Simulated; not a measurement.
A computed series for hypothetical P6_3mc GeSe: carrier doping

Base system: GeSe (space group P6_3mc, No. 186; a = 4.710 Å, c = 5.685 Å; a hypothetical phase, not in the database extracts checked).

Carriers are added at fixed cell with a uniform background, and the atoms are relaxed. With electrons at 7.0×10^21 cm⁻³ and above, they move into flat Ge–Se layers (centrosymmetric P6_3/mmc), so these two rows are of another structure than the rest; the Fermi–Dirac width is that of 300 K.

Method: PBEsol (plane waves to 420 eV, PAW, scalar-relativistic without spin-orbit coupling).

Notes on the quantities. Fermi level from band edge: Fermi level relative to the doped band's edge (positive inside the band; to 0.05 eV).

```json
[
 {"variant": "undoped", "gap between the host's bands": "0.54 eV", "Fermi level from band edge": "–"},
 {"variant": "electrons 1.0×10^21 cm⁻³", "gap between the host's bands": "0.54 eV", "Fermi level from band edge": "+0.10 eV"},
 {"variant": "electrons 5.0×10^21 cm⁻³", "gap between the host's bands": "0.49 eV", "Fermi level from band edge": "+0.30 eV"},
 {"variant": "electrons 7.0×10^21 cm⁻³", "gap between the host's bands": "0.28 eV", "Fermi level from band edge": "+0.30 eV"},
 {"variant": "electrons 1.0×10^22 cm⁻³", "gap between the host's bands": "0.25 eV", "Fermi level from band edge": "+0.50 eV"},
 {"variant": "holes 1.0×10^21 cm⁻³", "gap between the host's bands": "0.57 eV", "Fermi level from band edge": "+0.25 eV"},
 {"variant": "holes 5.0×10^21 cm⁻³", "gap between the host's bands": "0.68 eV", "Fermi level from band edge": "+0.55 eV"},
 {"variant": "holes 7.0×10^21 cm⁻³", "gap between the host's bands": "0.73 eV", "Fermi level from band edge": "+0.70 eV"},
 {"variant": "holes 1.0×10^22 cm⁻³", "gap between the host's bands": "___", "Fermi level from band edge": "___"}
]
```

Some entries are withheld; estimate them.


- holes 1.0×10^22 cm⁻³, gap between the host's bands: 0.81 eV
- holes 1.0×10^22 cm⁻³, Fermi level from band edge: +0.85 eV

Carriers are added with a uniform compensating background; total energy and stress of such cells depend on the potential's zero and are not compared; many-body gap narrowing is missing at this level. Stability against distortions was not tested.

The program is a quantum-chemistry and plane-wave code.
